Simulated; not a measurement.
A bare Cu wire along [111], 19 atoms a period, off equilibrium:

```xyz
19
Lattice="17.0000 0.0000 0.0000 0.0000 16.5000 0.0000 0.0000 0.0000 6.2873" Properties=species:S:1:pos:R:3 pbc="T T T"
Cu     5.5361     8.2500     4.1916
Cu     6.2771     6.9666     6.2873
Cu     6.2771     9.5334     6.2873
Cu     7.0181     5.6832     2.0958
Cu     7.0181     8.2500     2.0958
Cu     7.0181    10.8168     2.0958
Cu     7.7590     6.9666     4.1916
Cu     7.7590     9.5334     4.1916
Cu     8.5000     5.6832     6.2873
Cu     8.5000     8.2500     0.0000
Cu     8.5000    10.8168     0.0000
Cu     9.2410     6.9666     2.0958
Cu     9.2410     9.5334     2.0958
Cu     9.9819     5.6832     4.1916
Cu     9.9819     8.2500     4.1916
Cu     9.9819    10.8168     4.1916
Cu    10.7229     6.9666     0.0000
Cu    10.7229     9.5334     0.0000
Cu    11.4639     8.2500     2.0958
```

Computed with PBE (plane waves to 420 eV, PAW). Mesh 1×1×10. No spin polarisation. One-dimensional cell, images about 11 Å apart. An idealised model, cut from the bulk lattice. Fermi–Dirac width 0.05 eV.

**Question.** What forces act on the atoms (eV/Å, in the order given)?

**Answer.** 
| atom | Fx | Fy | Fz |
|---|---|---|---|
| Cu1 | 0.866 | 0.000 | 0.159 |
| Cu2 | 0.404 | 0.233 | 0.000 |
| Cu3 | 0.404 | -0.233 | 0.000 |
| Cu4 | 0.433 | 0.750 | -0.159 |
| Cu5 | -0.295 | 0.000 | 0.092 |
| Cu6 | 0.433 | -0.750 | -0.159 |
| Cu7 | -0.147 | -0.255 | -0.092 |
| Cu8 | -0.147 | 0.255 | -0.092 |
| Cu9 | 0.000 | 0.466 | 0.000 |
| Cu10 | 0.000 | 0.000 | 0.000 |
| Cu11 | 0.000 | -0.466 | 0.000 |
| Cu12 | 0.147 | -0.255 | 0.092 |
| Cu13 | 0.147 | 0.255 | 0.092 |
| Cu14 | -0.433 | 0.750 | 0.159 |
| Cu15 | 0.295 | 0.000 | -0.092 |
| Cu16 | -0.433 | -0.750 | 0.159 |
| Cu17 | -0.404 | 0.233 | 0.000 |
| Cu18 | -0.404 | -0.233 | 0.000 |
| Cu19 | -0.866 | 0.000 | -0.159 |
